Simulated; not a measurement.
## C under a change: biaxial strain −0.50 %, plane normal [001], relaxed out of plane

The parent structure is C in the diamond structure (space group Fd-3m, No. 227; a = 3.560 Å). Axes: x, y, z lie along the cube axes.

The change: compressive biaxial strain of 0.50 % in the plane normal to [001], as in epitaxy on a mismatched substrate; the out-of-plane cell vector and the atoms relax.

Level of theory: r2SCAN/PAW, no spin-orbit coupling. Γ-centred 16×16×16 mesh, Fermi–Dirac width 0.05 eV.

The volume per atom decreases by 0.05 Å³, from 5.64 Å³ to 5.59 Å³ and the space group becomes I4_1/amd (No. 141) (base: Fd-3m (No. 227)). The shortest interatomic distance decreases by 0.005 Å (1.542 Å → 1.537 Å) and the energy goes up by 1.1 meV/atom. The pressure (mean of the normal stresses, compression positive) increases by 4.09 GPa, from 0.01 GPa to 4.10 GPa and the band gap falls by 0.06 eV, from 4.36 eV to 4.30 eV. The gap character amounts to indirect, Γ → Γ–X (75 % along) and the electron mass across k stays at 0.28 mₑ. The valence-band top at Γ (three highest levels, from the VBM) becomes 0.00, 0.00, -0.10 eV (base: 0.00, 0.00, 0.00 eV) and the valley order (the lowest conduction-band minima on the path, energy above the VBM, named in the base's zone) goes from a point along ⟨100⟩, about 1.3 Å⁻¹ from Γ 4.36 eV to a point along [100], about 1.3 Å⁻¹ from Γ 4.30 eV; a point along [001], about 1.3 Å⁻¹ from Γ 4.45 eV. The out-of-plane strain is +0.11 % and the mean in-plane stress (compression positive) is +6.2 GPa.

Final structure (turned so that z lies along the plane normal):

```yaml
crystal:
  lattice:
    - [2.50491, 0.00000, 0.00000]
    - [0.00000, 2.50491, 0.00000]
    - [1.25246, -1.25246, 1.78208]
  atoms:
    - { symbol: C, position: [0.00000, 0.00000, 0.00000] }
    - { symbol: C, position: [0.75000, 0.75000, 0.50000] }
```

Masses are band curvatures over ±0.01 Å⁻¹ around the edge. Across k means perpendicular to the line from Γ to the band edge. Stability against distortions was not tested. k-point labels follow each cell's own Brillouin zone.
